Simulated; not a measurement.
SiS2 (Ibam, No. 72) was calculated with PBE0 (plane waves, PAW).

Run with plane-wave cutoff 460 eV, 6×6×6 k mesh, Fermi–Dirac smearing 0.01 eV, scalar-relativistic PAW data made under PBE.

Cell (measured lattice):

```yaml
crystal:
  lattice:
    - [-2.78200, 4.77250, 2.77600]
    - [2.78200, -4.77250, 2.77600]
    - [2.78200, 4.77250, -2.77600]
  atoms:
    - { symbol: S, position: [0.11820, 0.20880, 0.32700] }
    - { symbol: S, position: [0.88180, 0.79120, 0.67300] }
    - { symbol: S, position: [0.61820, 0.29120, 0.90940] }
    - { symbol: S, position: [0.38180, 0.70880, 0.09060] }
    - { symbol: Si, position: [0.75000, 0.75000, 0.00000] }
    - { symbol: Si, position: [0.25000, 0.25000, 0.00000] }
```

### Question
Give the computed band gap, smallest direct gap on the k points sampled and Γ–Γ gap.

### Answer

- band gap: 4.62 eV (indirect)
- smallest direct gap on the k points sampled: 4.98 eV
- Γ–Γ gap: 5.88 eV

Note: cell and atoms aren't relaxed at this level (largest force component 0.12 eV/Å, pressure 0.5 GPa).

Static lattice: no zero-point or thermal effects.
